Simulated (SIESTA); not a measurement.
SIESTA run on MoSi2 (P1, 3 atoms in the cell): self-consistent single point

Level of theory: GGA PBE, numerical atomic orbitals DZP, PseudoDojo PBE standard norm-conserving potentials (rewritten from UPF to PSML) in SIESTA 5.4.2.

This input was run:

```
# files in the folder: Si.psml Mo.psml (PseudoDojo PBE standard)
SystemName  MoSi2
SystemLabel siesta

NumberOfAtoms                3
NumberOfSpecies              2
%block ChemicalSpeciesLabel
  1 14 Si
  2 42 Mo
%endblock ChemicalSpeciesLabel
LatticeConstant              1.0 Ang
%block LatticeVectors
    -1.605000000    1.605000000    3.925000000
     1.605000000   -1.605000000    3.925000000
     1.605000000    1.605000000   -3.925000000
%endblock LatticeVectors
AtomicCoordinatesFormat      Ang
%block AtomicCoordinatesAndAtomicSpecies
     0.036658200   -0.018573060    5.187005250  1
     0.053266740    0.037614780    2.605108850  1
    -0.089924940   -0.019041720    0.057885900  2
%endblock AtomicCoordinatesAndAtomicSpecies

XC.functional                GGA
XC.authors                   PBE
PAO.BasisSize                DZP
PAO.EnergyShift              0.005 Ry
MeshCutoff                   400 Ry
%block kgrid.MonkhorstPack
    5   0   0  0.0
    0   5   0  0.0
    0   0   7  0.0
%endblock kgrid.MonkhorstPack
OccupationFunction           FD
ElectronicTemperature        0.1 eV

MaxSCFIterations             150
SCF.Mixer.Method             Pulay
SCF.Mixer.Weight             0.1
SCF.Mixer.History            8
SCF.DM.Tolerance             1.0E-05
Diag.ParallelOverK           true
WriteForces                  true
```

The program printed (abridged):

```
reinit: Reading from file input.fdf

reinit: System Name: MoSi2
reinit: System Label: siesta

coor:   Atomic-coordinates input format  =     Cartesian coordinates
coor:                                          (in Angstroms)

siesta: Atomic coordinates (Bohr) and species
siesta:      0.06927  -0.03510   9.80202  1        1
siesta:      0.10066   0.07108   4.92294  1        2
siesta:     -0.16993  -0.03598   0.10939  2        3

siesta: System type = bulk

initatomlists: Number of atoms, orbitals, and projectors:      3    45    54

siesta: ******************** Simulation parameters ****************************
redata: Spin configuration                          = none
redata: Time-Reversal Symmetry                      = T
redata: Number of Atomic Species                    =        2
redata: Mesh Cutoff                                 =   400.0000 Ry
redata: Net charge of the system                    =     0.0000 |e|
redata: Min. number of SCF Iter                     =        0
redata: Max. number of SCF Iter                     =      150
redata: SCF convergence failure will abort job
redata: SCF mix quantity                            = Hamiltonian
redata: Mix DM or H after convergence               =   F
redata: Recompute H after scf cycle                 =   F
redata: Mix DM in first SCF step                    =   T
redata: No kicks to SCF
redata: DM Mixing Weight for Kicks                  =     0.5000
redata: Require Harris convergence for SCF          =   F
redata: Harris energy tolerance for SCF             =     0.000100 eV
redata: Require DM convergence for SCF              =   T
redata: DM tolerance for SCF                        =     0.000010
redata: Require EDM convergence for SCF             =   F
redata: EDM tolerance for SCF                       =     0.001000 eV
redata: Require H convergence for SCF               =   T
redata: Hamiltonian tolerance for SCF               =     0.001000 eV
redata: Require (free) Energy convergence for SCF   =   F
redata: (free) Energy tolerance for SCF             =     0.000100 eV
redata: Using DFT-D3 dispersion                     =   F
redata: Using Saved Data (generic)                  =   F
redata: Method of Calculation                       = Diagonalization
redata: Electronic Temperature                      =  1160.4518 K
redata: Number of TDED substeps                     =        3
redata: Dynamics option                             = Single-point calculation
redata: Save all siesta data in one NC              =   F
redata: ***********************************************************************

%block SCF.Mixers
  Pulay
%endblock SCF.Mixers

%block SCF.Mixer.Pulay
  # Mixing method
  method pulay
  variant stable

  # Mixing options
  weight 0.1000
  weight.linear 0.1000
  history 8
%endblock SCF.Mixer.Pulay

DM_history_depth set to one: no extrapolation allowed by default for geometry relaxation
Size of DM history Fstack: 1
Total number of electrons:    22.000000
Total ionic charge:    22.000000

* ProcessorY, Blocksize:    1  46

* Orbital distribution balance (max,min):    45    45

 Kpoints in:          100 . Kpoints trimmed:           88

siesta: k-grid: Number of k-points = 88
siesta: k-points from Monkhorst-Pack grid
siesta: k-cutoff (effective) =     9.888 Ang
siesta: k-point supercell and displacements
siesta: k-grid:     5     0     0      0.000
siesta: k-grid:     0     5     0      0.000
siesta: k-grid:     0     0     7      0.000

diag: Algorithm                                     = D&C
diag: Parallel over k                               =   F
diag: Use parallel 2D distribution                  =   F
diag: Parallel block-size                           = 46
diag: Parallel distribution                         =     1 x     1
diag: Used triangular part                          = Lower
diag: Absolute tolerance                            =  0.100E-15
diag: Orthogonalization factor                      =  0.100E-05
diag: Memory factor                                 =  1.0000

superc: Internal auxiliary supercell:     7 x     7 x     9  =     441
superc: Number of atoms, orbitals, and projectors:   1323  19845  23814

                        Single-point calculation

superc: Internal auxiliary supercell:     7 x     7 x     9  =     441
superc: Number of atoms, orbitals, and projectors:   1323  19845  23814

outcell: Unit cell vectors (Ang):
       -1.605000    1.605000    3.925000
        1.605000   -1.605000    3.925000
        1.605000    1.605000   -3.925000

outcell: Cell vector modules (Ang)   :    4.534057    4.534057    4.534057
outcell: Cell angles (23,13,12) (deg):    138.5372    138.5372     60.0813
outcell: Cell volume (Ang**3)        :     40.4436
new_DM -- step:     1
Initializing Density Matrix...

Attempting to read DM from file... Failed...
DM filled with atomic data:

InitMesh: MESH = 48 x 48 x 36 = 82944
InitMesh: Mesh cutoff (required, used) =   400.000   489.572 Ry

stepf: Fermi-Dirac step function

        iscf     Eharris(eV)        E_KS(eV)     FreeEng(eV)     dDmax    Ef(eV) dHmax(eV)
   scf:    1    -2107.645639    -2138.043159    -2138.061027  0.602272 -4.169438 11.972428
   scf:    2    -2143.960349    -2141.317970    -2141.329402  0.127361 -4.536554  7.400046
   scf:    3    -2143.461660    -2143.147752    -2143.155701  0.199589 -5.133322  0.402823
   scf:    4    -2142.923102    -2143.095475    -2143.104368  0.100545 -5.053024  1.750373
   scf:    5    -2143.102193    -2143.098845    -2143.107729  0.000834 -5.055552  1.722332
   scf:    6    -2143.239888    -2143.192787    -2143.201377  0.054209 -5.204034  0.324195
   [... 3 lines left out ...]
   scf:   10    -2143.196628    -2143.196627    -2143.205123  0.000149 -5.240707  0.008941
   scf:   11    -2143.196624    -2143.196627    -2143.205126  0.000162 -5.240188  0.001095
   scf:   12    -2143.196625    -2143.196626    -2143.205126  0.000080 -5.239944  0.001179
   scf:   13    -2143.196627    -2143.196626    -2143.205126  0.000038 -5.240076  0.000023
   scf:   14    -2143.196626    -2143.196626    -2143.205126  0.000001 -5.240073  0.000003

SCF Convergence by DM+H criterion
max |DM_out - DM_in|         :     0.0000007639
max |H_out - H_in|      (eV) :     0.0000027707
SCF cycle converged after 14 iterations

Using DM_out to compute the final energy and forces

siesta: E_KS(eV) =            -2143.1966

siesta: E_KS - E_eggbox =     -2143.1966

siesta: Atomic forces (eV/Ang):
     1   -0.766179    0.168927    0.723440
     2   -0.552179   -0.389273    0.376396
     3    1.317683    0.219979   -1.100524
   Tot   -0.000675   -0.000368   -0.000689
   Max    1.317683
   Res    0.725172    sqrt( Sum f_i^2 / 3N )
   Max    1.317683    constrained

Stress tensor Voigt[x,y,z,yz,xz,xy] (kbar):      -38.43      -49.09      -57.55       -1.56       13.75       -3.89
(Free)E + p*V (eV/cell)    -2141.9844
Target enthalpy (eV/cell)    -2143.2051

siesta: Program's energy decomposition (eV):
siesta: Ebs     =      -513.929402
siesta: Eions   =      3776.713152
siesta: Ena     =      1008.481900
siesta: Ekin    =       698.096183
siesta: Enl     =       262.762866
siesta: Eso     =         0.000000
siesta: Edftu   =         0.000000
siesta: DEna    =        32.626374
siesta: DUscf   =         1.050600
siesta: DUext   =         0.000000
siesta: Ex      =      -335.985822
siesta: Ec      =       -33.515576
siesta: Exc     =      -369.501398
siesta: Eharris =     -2143.196626
siesta: Etot    =     -2143.196626
siesta: FreeEng =     -2143.205126

siesta: Atomic forces (eV/Ang):
siesta:      1   -0.766179    0.168927    0.723440
siesta:      2   -0.552179   -0.389273    0.376396
siesta:      3    1.317683    0.219979   -1.100524
siesta: ----------------------------------------
siesta:    Tot   -0.000675   -0.000368   -0.000689

siesta: Stress tensor (static) (eV/Ang**3):
siesta:    -0.023987   -0.002426    0.008584
siesta:    -0.002426   -0.030640   -0.000976
siesta:     0.008584   -0.000976   -0.035921

siesta: Cell volume =         40.443593 Ang**3

siesta: Pressure (static):
siesta:                Solid            Molecule  Units
siesta:           0.00032873         -0.00007281  Ry/Bohr**3
siesta:           0.03018260         -0.00668500  eV/Ang**3
siesta:          48.35785667        -10.71055102  kBar
```

The run converged in 14 iterations.

The starting cell has typed, rounded lattice constants, without a prior relaxation at this level. Its atoms were displaced at random from the sites of space group no. 139. Spin polarisation is off. Values carry the incompleteness of an atom-centred basis. With a pressure of about 5 GPa the cell is away from its equilibrium volume at this level. Forces in this geometry exceed 1 eV/Å.

Cost on one core of a shared machine: roughly 50 s.
